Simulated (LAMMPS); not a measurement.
One set-up with several potentials: a periodic row of edge dislocations in Al (fcc), 138 to 141 Å apart (by the potential's lattice constant) on the (111) plane, under a shear stress of 50 MPa at 300 K.

Potentials compared:
- EAM-type AlCu.adp: classical MD, pair style adp, file AlCu.adp (LAMMPS); Apostol and Mishin, Phys Rev B 83, 054116 (2011)
- EAM-type AlCu.eam.alloy: classical MD, pair style eam/alloy, file AlCu.eam.alloy (LAMMPS); Cai and Ye, Phys Rev B, 54, 8398-8410 (1996)
- EAM-type AlFe_mm.eam.fs: classical MD, pair style eam/fs, file AlFe_mm.eam.fs (LAMMPS); Mendelev, Srolovitz, Ackland and Han, J Mater Res 20, 208-218 (2005)
- EAM-type Al_jnp.eam: classical MD, pair style eam, file Al_jnp.eam (LAMMPS); Jacobsen, Norskov and Puska, Phys Rev B, 35, 7423 (1987)
- EAM-type Al_mm.eam.fs: classical MD, pair style eam/fs, file Al_mm.eam.fs (LAMMPS)
- EAM-type Al_zhou.eam.alloy: classical MD, pair style eam/alloy, file Al_zhou.eam.alloy (LAMMPS); Zhou et al, Acta Mater, 49, 4005 (2001)
- EAM-type NiAlH_jea.eam.alloy: classical MD, pair style eam/alloy, file NiAlH_jea.eam.alloy (LAMMPS); Moody and Baskes, Modell Sim Mater Sci Eng, 3, 289-307 (1995)

| potential | speed | drag |
|---|---|---|
| EAM-type AlCu.adp | 960 ± 15 m/s | 1.5e-5 Pa s |
| EAM-type AlCu.eam.alloy | 1350 ± 11 m/s | 1.1e-5 Pa s |
| EAM-type AlFe_mm.eam.fs | 790 ± 19 m/s | 1.8e-5 Pa s |
| EAM-type Al_jnp.eam | 1660 ± 10 m/s | 8.6e-6 Pa s |
| EAM-type Al_mm.eam.fs | 660 ± 20 m/s | 2.2e-5 Pa s |
| EAM-type Al_zhou.eam.alloy | 1120 ± 16 m/s | 1.3e-5 Pa s |
| EAM-type NiAlH_jea.eam.alloy | 75 ± 9 m/s | 0.00019 Pa s |

Caution (rows EAM-type AlCu.adp; EAM-type AlCu.eam.alloy; EAM-type Al_jnp.eam; EAM-type Al_zhou.eam.alloy): at such speeds drag grows with speed, so τ b / v is not the low-speed coefficient.

Caution: the potential EAM-type AlFe_mm.eam.fs is made for dilute Fe in Al.

Caution: the potential EAM-type NiAlH_jea.eam.alloy is made for Ni, Ni3Al and hydrogen in them.

Uncertainties are statistical, from one run of 100 ps each, and leave out the potential's own error. They also miss slow changes of speed within a run: with EAM-type Al_mm.eam.fs the dislocation moved clearly faster late in the run than before, so its true uncertainty is well above the one shown, and its order against EAM-type AlFe_mm.eam.fs is not settled.
